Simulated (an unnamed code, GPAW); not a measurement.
A GPAW input for a self-consistent single point of V6FeNi (Pm-3, 8 atoms in the cell) (DFT PBEsol, plane waves, GPAW PAW datasets PBEsol (made by gpaw-setup)):

```python
from ase import Atoms
from ase.units import GPa
from gpaw import GPAW, PW, FermiDirac

atoms = Atoms(['V', 'V', 'V', 'V', 'V', 'V', 'Fe', 'Ni'],
              cell=[[4.629720, 0.000000, 0.000000],
                    [0.000000, 4.629720, 0.000000],
                    [0.000000, 0.000000, 4.629720]],
              positions=[[0.000000, 2.314860, 3.462614],
                         [0.000000, 2.314860, 1.167106],
                         [3.462614, 0.000000, 2.314860],
                         [1.167106, 0.000000, 2.314860],
                         [2.314860, 3.462614, 0.000000],
                         [2.314860, 1.167106, 0.000000],
                         [2.314860, 2.314860, 2.314860],
                         [0.000000, 0.000000, 0.000000]],
              pbc=True)

calc = GPAW(mode=PW(800),
            xc='PBEsol',
            kpts=(5, 5, 5),
            occupations=FermiDirac(0.1),
            nbands=-12,
            symmetry={'symmorphic': False, 'tolerance': 0.0005},
            maxiter=100,
            txt='-')

atoms.calc = calc

energy = atoms.get_potential_energy()
print('Energy (eV):', round(energy, 6))
forces = atoms.get_forces()
print('Forces (eV/Ang):')
print(forces.round(5))
stress = atoms.get_stress()
print('Stress (GPa, Voigt):', (stress / GPa).round(4))
```

Translate this input to the unnamed code.

This is the input that was run; spellings and numerical settings could be chosen otherwise.

Unnamed-code input:
```yaml
crystal:
  lattice:
    - [4.629720, 0.000000, 0.000000]
    - [0.000000, 4.629720, 0.000000]
    - [0.000000, 0.000000, 4.629720]
  atoms:
    - { symbol: V, position: [0.000000, 0.500000, 0.747910] }
    - { symbol: V, position: [0.000000, 0.500000, 0.252090] }
    - { symbol: V, position: [0.747910, 0.000000, 0.500000] }
    - { symbol: V, position: [0.252090, 0.000000, 0.500000] }
    - { symbol: V, position: [0.500000, 0.747910, 0.000000] }
    - { symbol: V, position: [0.500000, 0.252090, 0.000000] }
    - { symbol: Fe, position: [0.500000, 0.500000, 0.500000] }
    - { symbol: Ni, position: [0.000000, 0.000000, 0.000000] }
basis:
  ecutwfc: 420.0
kpoints:
  mp_grid:
    grid: [5, 5, 5]
hamiltonian:
  xc: pbesol
  pseudopotentials:
    paw: { folder: ./paw }
    kind: paw
scf:
  occupations:
    method: fermi_dirac
    width: 0.1
output:
  forces: true
  eigenvalues: true
  stress: true
```

Basis settings and potentials, where a program has them, do not carry over. This input uses DFT, PBEsol, plane waves, PAW files made with PBE.

The starting cell comes from a database of computed structures (which also holds hypothetical and non-ambient phases and stackings), without a prior relaxation at this level.
